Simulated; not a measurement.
Base system: NaCl in the rock salt structure (space group Fm-3m, No. 225).

```
CELL_PARAMETERS angstrom
      0.00000     2.84776     2.84776
      2.84776     0.00000     2.84776
      2.84776     2.84776     0.00000
ATOMIC_POSITIONS crystal
  Cl 0.00000 0.00000 0.00000
  Na 0.50000 0.50000 0.50000
```

Cartesian axes are those of the cell as printed.

Level of theory: PBE/PAW, scalar-relativistic without spin-orbit coupling.

Strains are applied to the cell and any free atomic positions relax; under biaxial strain the out-of-plane vector relaxes too.

One change was made to it. Results:

| quantity | base | after |
|---|---|---|
| band gap | 5.00 eV | 4.97 eV |
| gap character | direct at Γ | direct at Γ |
| valence-band top at Γ (three highest levels, from the VBM) | 0.00, 0.00, 0.00 eV | 0.00, 0.00, -0.01 eV |
| energy relative to the base (free energy F) | 0 meV/atom | +0.2 meV/atom |

Question: Which of these changes matches the shifts?
(A) tensor shear ε_xy = −2.47 %
(B) biaxial strain +0.52 %, plane normal [001], relaxed out of plane
(C) biaxial strain +3.98 %, plane normal [001], relaxed out of plane

Answer: B, biaxial strain +0.52 %, plane normal [001], relaxed out of plane. For comparison, the band gap in the other runs: biaxial strain +3.98 %, plane normal [001], relaxed out of plane gives 4.77 eV; tensor shear ε_xy = −2.47 % gives 4.89 eV.

No phonon test of stability was made. Labels are those of the standard path for the cell's own space group.
